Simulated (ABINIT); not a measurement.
## Convergence study of the plane-wave cutoff for C (P3m1, 4 atoms in the cell)

```
C
1.0
    1.23369    -2.13681     0.00000
    1.23369     2.13681     0.00000
    0.00000     0.00000     6.73013
C
4
Direct
  0.00000   0.00000   0.25743
  0.00000   0.00000   0.75000
  0.33333   0.66667   0.25000
  0.66667   0.33333   0.75000
```

Computed with PBEsol, norm-conserving pseudopotentials (PseudoDojo nc-sr-04 PBEsol standard) (plane waves; ABINIT).

Base settings: pseudos = [C.upf]; ecut = 1116 eV; ixc = -116133; occopt = 7; tsmear = 0.00367493 Ha; ngkpt = 5 5 2; nshiftk = 1; shiftk = 0 0 0; potentials = PseudoDojo nc-sr-04 PBEsol standard; nband = 13.

The second cell is the first with its lattice scaled by 0.98.

The mesh stays at the base's, so the ladder's end is converged at best in this setting alone.

Only quantities that move along the ladder and can be compared are tabulated.

The count of work is k-points × plane waves × bands × iterations; it is no time. 

The starting cell has typed, rounded lattice constants, without a prior relaxation at this level. Its lattice was rescaled by up to half a per cent. One atom was moved a little off its site on purpose.

Steps (ecut): 381 eV; 435 eV; 490 eV; 544 eV; 626 eV; 680 eV; 789 eV; 898 eV; 1007 eV; 1116 eV; 1225 eV; 1333 eV; 1497 eV; 1687 eV; 1959 eV; 2231 eV; 2667 eV.

What is the coarsest ecut that holds the energy of the compressed cell less the first within 1 meV/atom of the last step, with all finer ones?

789 eV, at 0.16 of the last step's count of work; the step before is off by 6.3 meV/atom.

What is the coarsest ecut that holds the free energy within 0.5 meV/atom of the last step, with all finer ones?

1225 eV, at 0.31 of the last step's count of work; the step before is off by 0.71 meV/atom.

What is the coarsest ecut that holds the forces within 0.005 eV/Å of the last step, with all finer ones?

789 eV, at 0.16 of the last step's count of work; the step before is off by 0.023 eV/Å.

```tsv
ecut	free energy less the last step's (meV/atom)	energy of the compressed cell less the first (meV/atom)	pressure (GPa)	largest difference of a force vector from the last step's (eV/Å)	count of work / last
381 eV	1977.81	44.07	-58.50	0.023	0.051
435 eV	1401.83	12.07	-48.95	0.024	0.061
490 eV	939.87	35.41	-39.20	0.017	0.080
544 eV	604.59	46.71	-30.25	0.044	0.093
626 eV	288.35	35.96	-19.12	0.021	0.11
680 eV	170.95	30.43	-13.77	0.023	0.12
789 eV	57.09	24.15	-7.05	0.001	0.16
898 eV	18.37	23.30	-3.84	0.000	0.20
1007 eV	4.27	24.27	-2.21	0.000	0.23
1116 eV	0.71	24.16	-1.61	0.000	0.27
1225 eV	0.21	24.12	-1.47	0.000	0.31
1333 eV	0.19	24.12	-1.46	0.000	0.35
1497 eV	0.14	24.12	-1.47	0.000	0.42
1687 eV	0.10	24.12	-1.46	0.000	0.50
1959 eV	0.08	24.12	-1.46	0.000	0.63
2231 eV	0.03	24.11	-1.47	0.000	0.77
2667 eV	0.00	24.12	-1.46	0.000	1.0
```

The energy difference between the two cells stays within 1 meV/atom of the last step's from 789 eV on, the total only from 1116 eV on: much of the error is common to both cells and cancels.

At the lowest cutoff the pressure lies 57.0 GPa under the last step's, the usual sign of Pulay stress in an incomplete plane-wave basis.
